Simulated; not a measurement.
Some atoms of an NVE trajectory of Si2W, cell Si36W18, held well above this temperature first, below the measured melting point of 2433 K (tabulated, unchecked) (supercooled) [in the run: it was liquid; mean temperature 2191 K (target 2190 K); density 7.69 g/cm³, volume +28 % from the start crystal's; mean pressure -1.1 GPa against a target of 0]; time step 2.0 fs, velocity Verlet. The numbers are results of PBE (plane waves, PAW), not measurements. On the run's last frame a denser k-mesh moved the forces by 0.021 eV/Å rms, the static pressure by -0.01 GPa and the free energy by 0 meV/atom, which is about how far such values are converged.

```csv
atom,mass (u),x y z (Å),v (Å/fs),F (eV/Å)
Si22,28.085,3.59915 -1.04478 6.27071,-0.007913 0.011641 0.019984,-0.5917 -1.9197 2.0394
Si31,28.085,1.66630 14.49384 -0.52417,0.000132 -0.005985 0.006132,1.4388 0.0207 1.1552
Si32,28.085,4.31625 11.87509 3.13397,0.005225 0.007081 -0.003244,-0.5625 -0.9152 0.1389
Si43,28.085,13.91242 9.10189 1.86099,-0.001994 -0.000276 -0.002721,-0.4293 0.0877 -1.3187
```

Give their positions one step later.

x' = x + vΔt + FΔt²/(2m), with 1 eV/(Å·u) = 0.0096485 Å/fs².
```csv
atom,x' y' z' (Å)
Si22,3.58292 -1.02282 6.31208
Si31,1.66755 14.48188 -0.51112
Si32,4.32631 11.88862 3.12758
Si43,13.90814 9.10140 1.85465
```
